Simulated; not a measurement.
Start of a relaxation of (Sn,Zr)O2 alloy cell SnZrO4 (rutile start), prepared with a machine-learned potential:

```
CELL_PARAMETERS angstrom
      4.90028     4.90028     0.00000
     -4.88555     4.88555     0.00000
      0.00000     0.00000     6.53288
ATOMIC_POSITIONS crystal
  Zr 0.00000 0.00000 0.99841
  Zr 0.00000 0.00000 0.50184
  Sn 0.50000 0.50000 0.99787
  Zr 0.50000 0.50000 0.49836
  Zr 0.50000 0.00000 0.25050
  Sn 0.50000 0.00000 0.75439
  Sn 0.00000 0.50000 0.24959
  Sn 0.00000 0.50000 0.74969
  O  0.30534 0.00000 0.99822
  O  0.30647 0.00000 0.50566
  O  0.80644 0.50000 0.99974
  O  0.80711 0.50000 0.49931
  O  0.50000 0.30633 0.24476
  O  0.50000 0.30450 0.75137
  O  0.00000 0.80343 0.25046
  O  0.00000 0.80241 0.75016
  O  0.50000 0.69367 0.24476
  O  0.50000 0.69550 0.75137
  O  0.00000 0.19657 0.25046
  O  0.00000 0.19759 0.75016
  O  0.69466 0.00000 0.99822
  O  0.69353 0.00000 0.50566
  O  0.19356 0.50000 0.99974
  O  0.19289 0.50000 0.49931
```

Method: PBE (plane waves to 420 eV, PAW). Scalar-relativistic, without spin–orbit coupling. Its k-point mesh 4×4×4, Fermi–Dirac width 0.01 eV.

Held fixed: nothing of the cell; free forces relaxed under 0.03 eV/Å.

Question: What does it relax into, and how much energy is released?

Answer: The energy falls by 0.053 eV, and the end has space group Pmm2, which the start had and the run cannot lower.

```
CELL_PARAMETERS angstrom
      4.88434     4.88434     0.00000
     -4.86148     4.86148     0.00000
      0.00000     0.00000     6.50542
ATOMIC_POSITIONS crystal
  Zr 0.00000 0.00000 0.99912
  Zr 0.00000 0.00000 0.50151
  Sn 0.50000 0.50000 0.99932
  Zr 0.50000 0.50000 0.49843
  Zr 0.50000 0.00000 0.24975
  Sn 0.50000 0.00000 0.75282
  Sn 0.00000 0.50000 0.25012
  Sn 0.00000 0.50000 0.74896
  O  0.30529 0.00000 0.99885
  O  0.30686 0.00000 0.50368
  O  0.80601 0.50000 0.99966
  O  0.80640 0.50000 0.49925
  O  0.50000 0.30636 0.24683
  O  0.50000 0.30542 0.75103
  O  0.00000 0.80520 0.25075
  O  0.00000 0.80443 0.74995
  O  0.50000 0.69364 0.24683
  O  0.50000 0.69458 0.75103
  O  0.00000 0.19480 0.25075
  O  0.00000 0.19557 0.74995
  O  0.69471 0.00000 0.99885
  O  0.69314 0.00000 0.50368
  O  0.19399 0.50000 0.99966
  O  0.19360 0.50000 0.49925
```
